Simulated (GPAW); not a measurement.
Convergence test for Be (P6_3/mmc, 2 atoms in the cell)

```
CELL_PARAMETERS angstrom
      2.28086     0.00000     0.00000
     -1.14043     1.97528     0.00000
      0.00000     0.00000     3.59948
ATOMIC_POSITIONS crystal
  Be 0.33333 0.66667 0.75000
  Be 0.66667 0.33333 0.25000
```

Level of theory: PBE, LCAO dzp, GPAW PAW datasets PBE (gpaw-data 1.0.1) (GPAW).

The starting cell comes from a database of computed structures (which also holds hypothetical and non-ambient phases and stackings), without a prior relaxation at this level. Its lattice was rescaled by a random factor within 2.5 % of one. Values carry the incompleteness of an atom-centred basis.

Held fixed: mode = lcao; basis = dzp; xc = PBE; kpts = 19 19 10; mesh shift (steps) = 0 0 0; occupations.name = fermi-dirac; occupations.width = 0.1 eV; convergence.density = 1e-05 e/electron; convergence.energy = 1e-05 eV/electron; symmetry.symmorphic = false; symmetry.tolerance = 0.0005; maxiter = 120.

ΔF is the free energy per atom less that of the last row (0.147 Å). The h asked for is rounded to a whole number of grid points along each axis, so neighbouring values of h can share one grid and give the same energy. Equal rows are then no sign of convergence.

The series runs over h = 0.285 Å; 0.255 Å; 0.232 Å; 0.215 Å; 0.201 Å; 0.19 Å; 0.18 Å; 0.168 Å; 0.158 Å; 0.147 Å.

Task: From which setting on does the energy stay within 5 meV/atom of the last one?

Result: From h = 0.19 Å on; the one before it is off by 15 meV/atom.

| h | ΔF (meV/atom) |
|---|---|
| 0.285 Å | 22.2 |
| 0.255 Å | 14.7 |
| 0.232 Å | 14.7 |
| 0.215 Å | 14.7 |
| 0.201 Å | 14.7 |
| 0.19 Å | 0.53 |
| 0.18 Å | 0.53 |
| 0.168 Å | 0.53 |
| 0.158 Å | 0.00 |
| 0.147 Å | 0.00 |
